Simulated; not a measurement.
# Worked example: self-consistent single point of CrCl₃ (R32, 8 atoms in the cell) in the unnamed code

Method: PBE (plane waves, PAW; the unnamed code).

Input as run:

Unnamed-code input:
```yaml
# CrCl3
crystal:
  lattice:
    - [3.115647, 1.798820, 5.262151]
    - [-3.115647, 1.798820, 5.262151]
    - [0.000000, -3.597640, 5.262151]
  atoms:
    - { symbol: Cr, position: [0.237000, 0.237000, 0.237000], spin: 3.0 }
    - { symbol: Cr, position: [0.763000, 0.763000, 0.763000], spin: 3.0 }
    - { symbol: Cl, position: [0.430000, 0.570000, 0.000000] }
    - { symbol: Cl, position: [0.000000, 0.430000, 0.570000] }
    - { symbol: Cl, position: [0.570000, 0.000000, 0.430000] }
    - { symbol: Cl, position: [0.070000, 0.930000, 0.500000] }
    - { symbol: Cl, position: [0.500000, 0.070000, 0.930000] }
    - { symbol: Cl, position: [0.930000, 0.500000, 0.070000] }
basis:
  ecutwfc: 420.0
kpoints:
  mp_grid: { grid: [5, 5, 5] }
hamiltonian:
  xc: pbe
  pseudopotentials: { kind: paw }
magnetization:
  spin_polarized: true
scf:
  occupations: { method: cold, width: 0.05 }
output:
  forces: true
  eigenvalues: true
  stress: true
```

Output, abridged:

```
WARN dft: RAYON_NUM_THREADS=1 ignored (pool sized by the plan → 1); use --threads N
Pseudopotentials: kind: paw
Pseudopotential: Cr, paw, valence charge 14
Pseudopotential: Cl, paw, valence charge 7
Crystal: 8 atoms, lattice volume = 176.950 Å³
Basis set: ecut = 420 eV, 3485 PW (Γ), exchange–correlation on 90×90×90 points (8 copies of the dense FFT grid, shifted against one another)
Bands: 46, of which v1, the nominal top of the filled ones, is band 35 counted from 1 (34 counted from 0)
Symmetry: 6 space group operations
Space group: R32 (ITA 155), of the structure as read, at distance tolerance 5.6e-5 Å
Magnetic group: BNS 155.45 (UNI 1275), of the structure as read, at distance tolerance 5.6e-5 Å
k-points: 19 of 125 (time reversal used)
Initial density: superposition of atomic densities (chi_scale 0.1, normalization cell, long waves kept (reshape's long-wave potential 0.03 eV rms))
Starting moments: Σ|m| = 6 μB on 2 of 8 sites
Initial wavefunctions: pseudopotential atomic-orbital guess
Eigensolver: davidson
Functional: x = pbe(κ = 0.804, μ = 0.2195149727645171), c = pbe(β = 0.06672455060314922)
SCF iter   1: F=—  HF=-13239.583450 eV  |F-HF|=—  |Δ(HF+E_count)|=         —  Δρ=4.79e-2 (↑4.79e-2 ↓1.49e-2)  dr2=6.72e0  dr2_m=7.88e-1  M=6.000 μB ∫|m|=6.496 μB  β_m=0.30  ethr=3.10e-3  ⟨swp⟩=8.2  Hψ=7603  notcnv=0  defer=3
Mixer restart at iter 1: flushing history
all-band conjugate gradients solve this SCF's bands
preconditioner: auto → Resta (q_TF=auto, 2.338 Å⁻¹)
spin=Collinear: Resta preconditioning applied to the charge; magnetization (m = ρ↑ − ρ↓) channel mixes plain (no charge-response kernel on spin).
SCF iter   2: F=—  HF=-13238.578008 eV  |F-HF|=—  |Δ(HF+E_count)|=    1.01e0  Δρ=1.93e-2 (↑1.93e-2 ↓1.05e-2)  dr2=7.52e-1  dr2_m=2.27e-1  M=6.000 μB ∫|m|=6.340 μB  β_m=0.36  ethr=3.10e-3  ⟨swp⟩=3.0  Hψ=3676  notcnv=0  defer=129
   [... lines left out ...]
SCF iter  12: F=—  HF=-13238.470565 eV  |F-HF|=—  |Δ(HF+E_count)|=   5.17e-8  S|Δr|=   8.65e-9  Δρ=3.75e-6 (↑3.75e-6 ↓3.06e-6)  dr2=1.97e-7  dr2_m=4.90e-10  M=6.000 μB ∫|m|=6.327 μB  β_m=0.82  ethr=2.89e-9  ⟨swp⟩=2.0  Hψ=2784  notcnv=0  defer=144
SCF iter  13: F=-13238.470565 eV  HF=-13238.470565 eV  |F-HF|=1.56e-8  |Δ(HF+E_count)|=   7.00e-9  S|Δr|=   4.80e-9  Δρ=1.45e-6 (↑1.45e-6 ↓1.37e-6)  dr2=5.37e-8  dr2_m=8.27e-11  M=6.000 μB ∫|m|=6.327 μB  β_m=0.91  ethr=1.43e-10  ⟨swp⟩=12.5  Hψ=6771  notcnv=0
Mixer restart at iter 13: flushing history
SCF iter  14: F=—  HF=-13238.470585 eV  |F-HF|=—  |Δ(HF+E_count)|=         —  Δρ=4.36e-7 (↑4.36e-7 ↓3.89e-7)  dr2=3.03e-9  dr2_m=4.30e-11  M=6.000 μB ∫|m|=6.327 μB  β_m=0.91  ethr=7.67e-11  ⟨swp⟩=2.0  Hψ=2239  notcnv=0
SCF iter  15: F=-13238.470585 eV  HF=-13238.470585 eV  |F-HF|=7.02e-10  |Δ(HF+E_count)|=   1.58e-9  S|Δr|=  9.76e-11  Δρ=2.63e-7 (↑2.63e-7 ↓2.48e-7)  dr2=1.61e-9  dr2_m=1.22e-12  M=6.000 μB ∫|m|=6.327 μB  ethr=4.33e-12  ⟨swp⟩=3.0  Hψ=3735  notcnv=0
SCF 1 converged in 15 iterations: F = -13238.470585 eV  dr2 = 1.61e-9
WARN: an SCF from antiferromagnetic starting moments (-3.00, 3.00, 0.00, 0.00, 0.00, 0.00, 0.00, 0.00 Bohr magnetons, atom by atom) was not made, by what the …
Stability not checked (fill_not_monotonic)
SCF converged after 15 iterations
Magnetization: 6.0000 μB (38.0000 up, 32.0000 down)
Absolute magnetization: 6.3229 μB (∫|ρ↑−ρ↓|, with the PAW one-centre terms)
Spin contamination: 0.0750 ħ² per cell (⟨S²⟩ above its minimum at these occupations)
Per-site moments (μB) at R_I (Å): [(2.4366559599854423, 0.8903515914542542), (2.436655959985443, 0.8903515914542552), (0.005554406219001468, 0.9881705012429042), (0.0055544062190013175, 0.9881705012429042), (0.00555440621900157, 0.9881705012429042), [...]
Free energy (F): -13238.470585 eV
F+E_penalty+E_count: -13238.470586 eV  (lagrangian_ev)
Harris-Foulkes:  -13238.470585 eV  (|F-HF|=7.02e-10)
Internal energy: -13238.470585 eV  (E = F + TS)
E sigma→0 (E₀):  -13238.470585 eV
Fermi energy:    4.660074 eV
Smearing:        width narrowed from 0.0500 eV (input) to 0.0411 eV after iteration 13, whose occupations did not sum to the number of electrons (Fermi level …
   [... lines left out ...]
Step filling:    the computed levels leave a gap of 0.2748 eV = 6.7 smearing widths
   [... lines left out ...]
--- Stress (GPa, compression-positive) ---
       10.294821      -0.000000       0.000000
       -0.000000      10.294821       0.000000
        0.000000       0.000000       6.806141
  P = ⅓ Tr σ = 9.1319 GPa (91.319 kbar)
  The stress holds the Pulay correction. Without it, at fixed plane waves, as pw.x and ABINIT print it: P = 9.1118 GPa
--- Band table (eV; the first three rows and the last of 38) ---
  k-point 0 ↑: bands = ["-68.5785", "-68.5782", "-39.9704", "-39.9704", "-39.9671", "-39.9671", "-39.9013", "-39.8987", "-11.8085", "-10.9067", "-10.9067", "-10.0681", "-9.5668", "-9.5668", "-2.6226", "-1.1513", "-1.1513", "-0.6999", "-0.5991", [...]
  k-point 1 ↑: bands = ["-68.5785", "-68.5783", "-39.9703", "-39.9701", "-39.9674", "-39.9672", "-39.9011", "-39.8989", "-11.7278", "-10.9824", "-10.9090", "-10.0532", "-9.6338", "-9.5727", "-2.4050", "-1.1938", "-1.1172", "-0.6707", "-0.5022", [...]
  k-point 2 ↑: bands = ["-68.5784", "-68.5783", "-39.9701", "-39.9694", "-39.9681", "-39.9674", "-39.9005", "-39.8995", "-11.5249", "-11.1806", "-10.9127", "-10.0146", "-9.7506", "-9.5823", "-1.9228", "-1.4027", "-1.0739", "-0.5116", "-0.3545", [...]
  k-point 18 ↓: bands = ["-65.7156", "-65.7154", "-37.1869", "-37.1867", "-37.1835", "-37.1833", "-37.0568", "-37.0549", "-11.4590", "-10.8964", "-10.8087", "-10.2607", "-9.6209", "-9.5637", "-1.5631", "-0.9778", "-0.6908", "-0.2354", "0.2764", [...]
```

The run converged in 15 iterations.

The starting cell was generated: these elements placed on a structure prototype, without a prior relaxation; it need not be a known phase or ordering of this composition. The magnetic order is the one reached from the typed start; others were not searched systematically. The program warned that, by what it read of turns of the moments, another magnetic order lies lower. With a pressure of about 9 GPa the cell is away from its equilibrium volume at this level. Forces in this geometry exceed 1 eV/Å. The unnamed code's pressure includes its estimate of the finite-basis (Pulay) stress.
